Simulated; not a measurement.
The parent structure is ZnGeP₂ in the chalcopyrite structure (space group I-42d, No. 122; a = 5.424 Å, c = 10.709 Å). Axes: x, y, z lie along a, b, c of the conventional cell.

Method: Kohn–Sham DFT with the PBEsol functional, run with PAW and 420 eV plane waves, no spin-orbit coupling.

One thing is altered: an isotropic linear strain of −1.07 %, atoms relaxed at fixed cell.

**Question.** Predict the stress tensor and what it implies for the stiffness.

**Answer.** Stress of the strained cell less that of the base (GPa, compression positive):
```
   2.89    0.00    0.00
   0.00    2.89    0.00
   0.00    0.00    2.90
```

Then B = −ΔP/(ΔV/V₀) with ΔV/V₀ = -0.0318 gives secant stiffness values (nonlinear terms included at this strain): B (at held cell shape, above the free-shape value) ≈ 91 GPa.

As a check, the harmonic strain energy −½ V₀ Δσ:ε is 5.7 meV/atom; the computed energy rise is 5.5 meV/atom.

Stability against distortions was not tested.
